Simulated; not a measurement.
# NaCl, pressure series

The parent structure is NaCl in the anti-NiAs type structure (Cl on the Ni sites, Na on the As sites; space group P6_3/mmc, No. 194; a = 3.857 Å, c = 6.986 Å; a cell from a computed database, its experimental status unchecked).

Cell and atoms are relaxed at each pressure.

Level of theory: PBEsol (PAW; 420 eV plane waves; no SOC).

Notes on the quantities. enthalpy: H = E + PV relative to the base's energy.

```
change            band gap       enthalpy  smallest direct gap  lattice parameter a
----------------  --------  -------------  -------------------  -------------------
base               4.38 eV              –              4.56 eV             385.7 pm
pressure −2 GPa          ?  -0.29 eV/atom                    ?                    ?
pressure −1 GPa    4.24 eV  -0.14 eV/atom              4.42 eV             392.5 pm
pressure 0.3 GPa   4.43 eV  +0.04 eV/atom              4.59 eV             383.9 pm
pressure 0.7 GPa   4.48 eV  +0.10 eV/atom              4.63 eV             381.7 pm
pressure 1.5 GPa   4.58 eV  +0.20 eV/atom              4.71 eV             377.7 pm
pressure 3 GPa     4.75 eV  +0.40 eV/atom              4.85 eV             371.4 pm
pressure 5 GPa     4.96 eV  +0.65 eV/atom              5.00 eV             364.4 pm
pressure 7.5 GPa   5.16 eV  +0.94 eV/atom                    –             357.4 pm
pressure 10 GPa    5.31 eV  +1.23 eV/atom                    –             351.6 pm
```

What belongs in the blanks?


- pressure −2 GPa, band gap: 4.06 eV
- pressure −2 GPa, smallest direct gap: 4.23 eV
- pressure −2 GPa, lattice parameter a: 401.2 pm

Load acts through the strain it causes; cell and atoms are relaxed under it. No phonon test of stability was made. Competing high-pressure phases were not computed. The base started in P-62m and relaxed to P6_3/mmc at this level. This is not the structure that NaCl has at room temperature and ambient pressure.
